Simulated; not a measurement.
The parent structure is Sr3Ru2O7 in its idealised tetragonal form (space group I4/mmm, No. 139; a = 3.844 Å, c = 20.663 Å), without the rotations of the RuO6 octahedra about c that the real crystal has. Axes: x, y, z lie along a, b, c of the conventional cell.

Level of theory: PBEsol (plane waves to 420 eV, PAW, scalar-relativistic without spin-orbit coupling).

Before the change:

```
Property   Result
--------  -------
Pressure  0.0 GPa
Band gap     zero
```

It is then changed as follows: the cell is compressed by 5.22 % along z with no lateral relaxation; the atoms relax in the strained cell.

Predict the new pressure, energy relative to the base, largest internal atomic displacement and band gap.

The pressure (mean of the normal stresses, compression positive) goes from zero to 10.0 GPa; the energy increases by 33 meV/atom; the largest internal atomic displacement is 0.043 Å; the band gap stays zero.

Without a gap, meshes like the base's 14×14×14 leave anisotropic stresses uncertain by several tenths of a GPa, and small strain energies with them. Whether these cells are dynamically stable was not tested. No Hubbard U is applied, and correlation can decide whether such a compound is a metal. All final runs are without spin polarisation.

The program is a first-principles code.
